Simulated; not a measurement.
zinc blende BeSe, (111) cell, strained to ZnS (held in plane at the lattice of ZnS): strain +5.13 and +5.13 % in plane, -1.85 % along the normal after relaxing.

```xyz
6
Lattice="3.8492 0.0000 0.0000 -1.9246 3.3335 0.0000 0.0000 0.0000 8.8026" Properties=species:S:1:pos:R:3 pbc="T T T"
Be     0.0000     0.0000    -0.0172
Se     0.0000     0.0000     2.2179
Be     0.0000     2.2223     2.9170
Se     0.0000     2.2223     5.1521
Be     1.9246     1.1112     5.8512
Se     1.9246     1.1112     8.0863
```

Methods: PBE (plane waves to 420 eV, PAW); PBE with spin-orbit coupling (plane waves to 420 eV, PAW); HSE06 (plane waves to 420 eV, PAW). Geometries and values that name no level are of the first. Values not marked SOC have no spin–orbit coupling; PBE gaps are too small against experiment. Its k-point mesh 9×9×4, Fermi–Dirac width 0.01 eV. HSE06 ran on meshes of its own (6×6×3); its edges and gaps are taken over the mesh and over extra points off it, mostly where PBE has its edges.

All levels ran on one geometry.

```json
[
 {"level": "PBE", "mesh": "9×9×4", "gap (eV)": "2.55", "valence edge over the mean potential (eV)": "1.41", "conduction edge (eV)": "3.96"},
 {"level": "HSE06", "mesh": "6×6×3", "gap (eV)": "3.38", "valence edge over the mean potential (eV)": "0.84", "conduction edge (eV)": "4.22"},
 {"level": "PBE+SOC", "mesh": "9×9×4", "gap (eV)": "2.48", "valence edge over the mean potential (eV)": "1.48", "conduction edge (eV)": "3.96"}
]
```
